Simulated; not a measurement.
## (Sb,Bi)2Se3: BiSbSe₃

A 20-atom cell of (Sb,Bi)2Se3 started in the stibnite structure, site fractions Sb 0.500, Bi 0.500, short-range order 0.00 in the first shell of the mixed sites (0 is random, a negative value favours unlike neighbours), space group Pm at the end.

Methods: PBE+D3(BJ) (plane waves to 420 eV, PAW); PBE+D3(BJ) with spin-orbit coupling (plane waves to 420 eV, PAW). Geometries and values that name no level are of the first. Values not marked SOC have no spin–orbit coupling. Its k-point mesh 6×2×2, Fermi–Dirac width 0.01 eV.

```
Item                                                                                                                                                                                                                           Value
--------------------------------------------------  --------------------------------------------------------------------------------------------------------------------------------------------------------------------------------
volume per atom                                                                                                                                                                                                             26.96 Å³
Bi–Se bonds                                                                                                                                                                             2.959 Å on average, from 2.748 to 3.158 (23)
Sb–Se bonds                                                                                                                                                                             2.880 Å on average, from 2.640 to 3.128 (21)
check of the structure type                         not passed: over a tenth of the atoms count other neighbours than the ideal type within 1.2 times their shortest bond (scaled by covalent radii), so no mixing enthalpy is given
PBE gap over the mesh and listed points off it                                                                                                                                                                               0.78 eV
PBE+SOC gap over the mesh and listed points off it                                                                                                                                                                           0.57 eV
```

```xyz
20
Lattice="0.0000 4.0538 0.0000 0.0299 0.0000 11.4265 11.6388 0.0000 0.0316" Properties=species:S:1:pos:R:3 pbc="T T T"
Bi     1.8261     3.0403     0.4310
Sb     9.8658     1.0134    11.0274
Sb     4.0362     1.0134     6.2483
Sb     7.6373     3.0403     5.2154
Sb     0.1750     1.0134     3.7497
Bi    11.5631     3.0403     7.6258
Bi     5.8284     3.0403     9.5066
Bi     5.8541     1.0134     1.9768
Se    10.9470     3.0403     1.5627
Se     0.6423     1.0134     9.9067
Se     6.4872     1.0134     7.2340
Se     5.1720     3.0403     4.2717
Se     2.5439     1.0134     2.3181
Se     9.1451     3.0403     9.2284
Se     3.3150     3.0403     8.0020
Se     8.3282     1.0134     3.4629
Se     7.3098     3.0403     0.6738
Se     4.3412     1.0134    10.8047
Se    10.1585     1.0134     6.3077
Se     1.5111     3.0403     5.0267
```
